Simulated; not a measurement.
**What strain tensor (xx, yy, zz, yz, xz, xy) = (+1.66, −0.24, +0.74, −1.14, +0.51, −2.03) % does to MoSe2**

The parent structure is MoSe₂ in the 2H-MoS2 type structure (space group P6_3/mmc, No. 194; a = 3.2770 Å, c = 12.7310 Å; layered, stacked along the Cartesian z axis). Axes: x lies along a and z along c of the hexagonal cell.

One thing is altered: the symmetric strain tensor [0.0166 -0.0203 0.0050; -0.0203 -0.0024 -0.0114; 0.0050 -0.0114 0.0074], atoms relaxed at fixed cell.

All numbers come from PBE-D3(BJ) (PAW, no spin-orbit coupling), earlier PAW set. Settings: 12×12×3 k-points, 0.05 eV Fermi–Dirac smearing.

The volume per atom grows by 0.42 Å³, from 19.73 Å³ to 20.15 Å³ and the space group goes from P6_3/mmc (No. 194) to P-1 (No. 2). The shortest interatomic distance drops by 0.5 pm, from 252.6 pm to 252.1 pm and the energy goes up by 11 meV/atom. The band gap goes up by 0.05 eV, from 0.74 eV to 0.79 eV and the gap character comes out as indirect, Γ → k = (0.167, 0.167, 0) in the run's primitive reciprocal basis. The smallest direct gap decreases by 0.07 eV (1.46 eV → 1.39 eV) and the valence-band top at Γ (three highest levels, from the VBM) changes from 0.00, -0.68, -1.19 eV to 0.00, -0.71, -1.10 eV. The largest internal atomic displacement amounts to 0.064 Å and the stress (xx, yy, zz, yz, xz, xy; compression positive) is (-2.71, 0.00, -0.53, 0.41, -0.25, 2.84) GPa.

Gaps are read on the SCF mesh and a high-symmetry path. Whether these cells are dynamically stable was not tested. Labels are those of the standard path for the cell's own space group.
